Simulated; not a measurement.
Input and output of a self-consistent single point for N2 (P1, 8 atoms in the cell) (unnamed code).

Method: HSE06, PAW files made with PBE (plane waves; the unnamed code).

```xyz
8
Lattice="5.5605 0.0000 0.0000 0.0000 5.5605 0.0000 0.0000 0.0000 5.5605" Properties=species:S:1:pos:R:3 pbc="T T T"
N      0.2866     0.3693     0.3476
N      5.2782     5.2608     5.3844
N      2.6033     5.2226     3.0645
N      3.0040     0.2195     2.3212
N      3.1189     2.5936     5.1880
N      2.3906     3.0276     0.4403
N      5.2274     3.1288     2.4130
N      0.3332     2.4199     3.0830
```

Reference input (self-consistent single point, DFT, HSE06, plane waves, PAW files made with PBE): basis.ecutwfc = 420 eV; kpoints.mp_grid.grid = 3 3 3; hamiltonian.xc = hse06; hamiltonian.pseudopotentials = {kind: paw} (the program's default PAW files); scf.occupations.method = gaussian; scf.occupations.width = 0.02 eV. This run's input differs from it in these lines:

Unnamed-code input:
```diff
@@ -17,3 +17,3 @@
 kpoints:
-  mp_grid: { grid: [3, 3, 3] }
+  mp_grid: { grid: [3, 3, 3], shift: [0.0, 0.0, 0.5] }
 hamiltonian:
```

Output, abridged:

```
   [... inner SCF lines left out ...]
SCF 1 stopped early in 4 iterations: F = -3070.167694 eV  dr2 = 6.82e-4
Functional: x = pbe(κ = 0.804, μ = 0.2195149727645171) + 0.25 (exact − pbe) at short range (hse, ω = 0.20786987370883472 Å⁻¹), c = pbe(β = 0.06672455060314922); HSE06 as pw.x's `hse` composes it (authors' and Libxc's form: `xc: wpbeh`)
Exchange kernel: α = 0.2500, screened, ω = 0.2079 Å⁻¹, Wigner–Seitz truncation, v(0) = 1038.1687 eV·Å³, q-mesh 3×3×3, nearest image of the exchange supercell L = 16.68 Å, pair-density grid 27×27×27, without the augmentation charges, whose exchange [...]
SCF 2 stopped early in 9 iterations: F = -3068.725970 eV  dr2 = 1.01e-6
hybrid outer 1: dexx = +1.137e-2 eV, tail = 4.03e-5 eV
Exchange kernel: α = 0.2500, screened, ω = 0.2079 Å⁻¹, Wigner–Seitz truncation, v(0) = 1038.1687 eV·Å³, q-mesh 3×3×3, nearest image of the exchange supercell L = 16.68 Å, pair-density grid 27×27×27, without the augmentation charges, whose exchange [...]
SCF 3 converged in 5 iterations: F = -3068.726310 eV  dr2 = 2.42e-9
hybrid outer 2: dexx = +6.016e-7 eV, tail = 1.89e-8 eV, Δε = 1.27e-3 eV (about 2.92e-5 eV left of the loop's levels), ΔF = 5.31e-3 eV/Å (tail 5.94e-4)
hybrid SCF converged: 2 outer / 14 inner (+4 warm-up), last move |dexx| = 6.02e-7 eV, tail = 1.89e-8 eV
Stability not checked (fock_operator)
Free energy (F): -3068.726310 eV
Frozen-core exchange: fock
Internal energy: -3068.726310 eV  (E = F + TS)
E sigma→0 (E₀):  -3068.726310 eV
Fermi energy:    -2.330300 eV
--- Forces (eV/Å), atoms counted from 1 ---
  atom   1  N      7.53766161     8.84691679     6.92995658
  atom   2  N     -7.53495540    -8.85464342    -6.98290389
  atom   3  N     -6.54146680    -9.03742166    12.10120578
  atom   4  N      6.53359286     9.06437737   -12.05549130
   [... lines left out ...]
  atom   8  N     -6.05057584     6.41804821    -6.06212619
--- Stress (GPa, compression-positive) ---
       -0.882479      14.645512       0.123870
       14.645512       5.158821      -0.804032
        0.123870      -0.804032       3.378544
  P = ⅓ Tr σ = 2.5516 GPa (25.516 kbar)
  The stress holds the Pulay correction. Without it, at fixed plane waves, as pw.x and ABINIT print it: P = 2.3618 GPa
```

The run converged, with 18 iterations in all over 3 SCF loops. Against the reference run the free energy stays essentially unchanged (within 1 meV/atom), the pressure stays at 2.55 GPa, the largest force stays at 16.459 eV/Å and the gap on the mesh goes from 8.828 to 8.918 eV.

The starting cell comes from a database of computed structures (which also holds hypothetical and non-ambient phases and stackings), without a prior relaxation at this level. Its atoms were displaced at random from the sites of space group no. 205. Forces in this geometry exceed 1 eV/Å. The unnamed code's pressure includes its estimate of the finite-basis (Pulay) stress. Another mesh or the band path of this cell gives a smaller gap, so this value is not converged in the mesh.

Cost on one core of a shared machine: roughly 3 min.
